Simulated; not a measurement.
For TaSi2 (P6₂22, No. 180), PBE (plane waves, PAW) gives:

```
Item                  Result
-------------------  -------
lattice parameter a  4.805 Å
c axis length        6.598 Å
```

**Question.** What does r²SCAN (plane waves, PAW) give for the same quantities?

**Answer.** 
- lattice constant a: 4.779 Å (decreases by 0.5 %)
- lattice parameter c: 6.556 Å (falls by 0.6 %)

Changes are worked out from the printed values.

Unless a cell is named, each level is at its own relaxed cell (PBE 14.66, r²SCAN 14.41 Å³/atom).

Levels without +SOC leave out spin–orbit coupling, which shifts energies and cells of such heavy elements.

The program's density-functional and Hartree–Fock values are scalar-relativistic unless marked +SOC, with PAW data made under PBE.
